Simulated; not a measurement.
Levels about the gap of amorphous Al$_{28}$O$_{45}$Sb$_{2}$ (75 atoms in a cell of 850 Å³, 3.36 g/cm³; zone centre alone, so wide bands show as single levels with stretches between that a denser mesh fills), at the geometry that PBE relaxed, where it gives -2.7 GPa on a denser mesh. The participation number counts the atoms over which a state spreads; weights are charges in smoothed Voronoi cells. The levels come from a single point, so bond lengths are those of that geometry. Method of the levels: r2SCAN, scalar-relativistic without spin-orbit coupling. Sampling: the zone centre alone; Fermi-Dirac width 0.02 eV; no spin polarisation.

Preparation: random packing, a CHGNet melt and quench, and a DFT relaxation. O atoms were pushed apart under 1.9 Å during the dynamics, to hinder bonds among them. The hot cell started wider than the set density and was brought back towards it in steps. It is the lowest in DFT energy of 2 quenches. It is a model cell: composition and starting density were chosen by hand, and all elements were melted together. No dispersion term was used. Its density started from a set value of 3.36 and ended at 3.36 g/cm³. The simulated quench (nominally 280 K/ps over its main leg) is rapid and tends to freeze in more defects than a deposited or slowly cooled glass has. Values belong to this one cell and scatter from quench to quench. The volume was held where the preparation left it and the shape relaxed, at a PBE pressure of -2.7 GPa (tension). Stress components on the final sampling reach 2.7 GPa.

```
E - E(highest filled), eV  filling  participation number        largest on  weight O  weight Sb  weight Al
-------------------------  -------  --------------------  ----------------  --------  ---------  ---------
-0.46                       filled                  17.1   O, 3 neighbours      0.90       0.06       0.04
-0.44                       filled                  14.8   O, 3 neighbours      0.95       0.01       0.05
-0.34                       filled                  11.5   O, 2 neighbours      0.95       0.01       0.05
-0.29                       filled                   6.2   O, 2 neighbours      0.94       0.01       0.05
-0.21                       filled                  10.9   O, 2 neighbours      0.95       0.01       0.05
-0.02                       filled                   7.6   O, 3 neighbours      0.93       0.03       0.04
0.00                        filled                  12.8   O, 3 neighbours      0.80       0.16       0.04
3.19                         empty                   5.8  Sb, 3 neighbours      0.41       0.54       0.05
4.33                         empty                  66.3  Sb, 3 neighbours      0.57       0.06       0.37
4.85                         empty                   5.7  Sb, 4 neighbours      0.44       0.50       0.06
5.12                         empty                   5.4  Sb, 3 neighbours      0.50       0.42       0.08
5.69                         empty                  12.0  Sb, 4 neighbours      0.51       0.32       0.17
6.00                         empty                  24.4  Sb, 3 neighbours      0.56       0.16       0.28
6.26                         empty                  14.8  Sb, 4 neighbours      0.52       0.27       0.21
```

Most localised among these is the empty level at +5.12 eV, on a Sb atom, which has 3 neighbours (O 2.01 Å, O 2.03 Å, O 2.06 Å).
